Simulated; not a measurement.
Start from BAs in the zinc blende structure (space group F-43m, No. 216).

```xyz
2
Lattice="0.0000 2.4046 2.4046 2.4046 0.0000 2.4046 2.4046 2.4046 0.0000" Properties=species:S:1:pos:R:3 pbc="T T T"
B      0.0000     0.0000     0.0000
As     1.2023     1.2023     1.2023
```

Cartesian axes are those of the cell as printed.

The values are results of Kohn–Sham DFT with the PBE functional, run with PAW and 420 eV plane waves, no SOC, not measurements.

Strains are applied to the cell and any free atomic positions relax; under biaxial strain the out-of-plane vector relaxes too.

One change was made to it. Results:

The valence-band top at Γ (three highest levels, from the VBM) goes from 0.00, 0.00, 0.00 eV to 0.00, 0.00, -0.22 eV; the band gap drops by 0.19 eV to 1.02 eV.

Problem. Which of these changes matches the shifts?
A) biaxial strain −2.00 %, plane normal [001], relaxed out of plane
B) biaxial strain −3.00 %, plane normal [001], relaxed out of plane
C) biaxial strain −1.50 %, plane normal [001], relaxed out of plane

Solution. C, biaxial strain −1.50 %, plane normal [001], relaxed out of plane. For comparison, the band gap in the other runs: biaxial strain −3.00 %, plane normal [001], relaxed out of plane gives 0.82 eV; biaxial strain −2.00 %, plane normal [001], relaxed out of plane gives 0.95 eV.

Gaps are read on the SCF mesh and a high-symmetry path. Stability against distortions was not tested.
